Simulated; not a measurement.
A structure of (Mo,Ru) alloy cell MoRu7 (body-centred cubic start) off equilibrium:

```yaml
crystal:
  lattice:
    - [1.52119, -4.68910, -4.59297]
    - [4.55476, 1.59658, 4.55620]
    - [-4.59181, -4.68963, 1.52210]
  atoms:
    - { symbol: Ru, position: [0.87582, 0.24745, 0.87012] }
    - { symbol: Mo, position: [0.93334, 0.08475, 0.43080] }
    - { symbol: Ru, position: [0.41621, 0.09169, 0.91491] }
    - { symbol: Ru, position: [0.51804, 0.00351, 0.49280] }
    - { symbol: Ru, position: [0.75261, 0.49109, 0.73084] }
    - { symbol: Mo, position: [0.82037, 0.42082, 0.31841] }
    - { symbol: Ru, position: [0.33720, 0.41169, 0.83386] }
    - { symbol: Ru, position: [0.37670, 0.24397, 0.37111] }
    - { symbol: Ru, position: [0.63565, 0.75418, 0.61775] }
    - { symbol: Ru, position: [0.66549, 0.60719, 0.16547] }
    - { symbol: Ru, position: [0.99091, 0.00734, 0.01403] }
    - { symbol: Ru, position: [0.18123, 0.59340, 0.68871] }
    - { symbol: Ru, position: [0.23412, 0.48783, 0.25611] }
    - { symbol: Ru, position: [0.56303, 0.90936, 0.07030] }
    - { symbol: Ru, position: [0.08514, 0.89250, 0.58537] }
    - { symbol: Ru, position: [0.11413, 0.75324, 0.13941] }
```

Calculation: PBE (plane waves to 420 eV, PAW). No spin–orbit coupling; the runs are not spin-polarised. Its k-point mesh 5×6×5, Fermi–Dirac width 0.05 eV.

What forces act on the atoms (eV/Å, in the order given), and what is the pressure?


| atom | Fx | Fy | Fz |
|---|---|---|---|
| Ru1 | 0.321 | -0.098 | 0.246 |
| Mo2 | 0.090 | -0.026 | -0.215 |
| Ru3 | 0.068 | 1.401 | 0.095 |
| Ru4 | 0.123 | -0.065 | -0.779 |
| Ru5 | 0.556 | 0.302 | -0.329 |
| Mo6 | 0.182 | 0.038 | -0.116 |
| Ru7 | 0.053 | -1.377 | 0.146 |
| Ru8 | 0.113 | -0.468 | 0.018 |
| Ru9 | 0.006 | 0.030 | -0.413 |
| Ru10 | 0.301 | 1.015 | 0.297 |
| Ru11 | -0.854 | 0.110 | 0.062 |
| Ru12 | -0.637 | 0.251 | -0.446 |
| Ru13 | -0.231 | 0.107 | 0.576 |
| Ru14 | 0.513 | -0.205 | 0.617 |
| Ru15 | -0.029 | -1.087 | -0.048 |
| Ru16 | -0.574 | 0.073 | 0.290 |

Pressure: -0.26 GPa.
